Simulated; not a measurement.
A structure of InSe on InSe (facing atoms over hollows or bridges) off equilibrium:

```
CELL_PARAMETERS angstrom
      4.02908     0.00000     0.00000
     -2.01454     3.48929     0.00000
      0.00000     0.00000    32.06000
ATOMIC_POSITIONS crystal
  Se 0.66667 0.33333 0.28072
  In 0.33333 0.66667 0.32065
  In 0.33333 0.66667 0.40861
  Se 0.66667 0.33333 0.44853
  Se 0.83333 0.66667 0.55147
  In 0.16667 0.33333 0.59139
  In 0.16667 0.33333 0.67935
  Se 0.83333 0.66667 0.71928
```

Calculation: PBE+D3(BJ) (plane waves to 420 eV, PAW). No spin–orbit coupling. Its k-point mesh 9×9×1, Fermi–Dirac width 0.01 eV. A dipole correction is on.

Task: What forces act on the atoms (eV/Å, in the order given)?

Result: 
```json
[
 {"atom": "Se1", "Fx": "0.000", "Fy": "-0.003", "Fz": "-0.085"},
 {"atom": "In2", "Fx": "0.000", "Fy": "-0.007", "Fz": "0.205"},
 {"atom": "In3", "Fx": "0.000", "Fy": "0.014", "Fz": "-0.208"},
 {"atom": "Se4", "Fx": "0.000", "Fy": "-0.092", "Fz": "0.036"},
 {"atom": "Se5", "Fx": "0.000", "Fy": "0.092", "Fz": "-0.036"},
 {"atom": "In6", "Fx": "0.000", "Fy": "-0.014", "Fz": "0.209"},
 {"atom": "In7", "Fx": "0.000", "Fy": "0.007", "Fz": "-0.205"},
 {"atom": "Se8", "Fx": "0.000", "Fy": "0.003", "Fz": "0.084"}
]
```
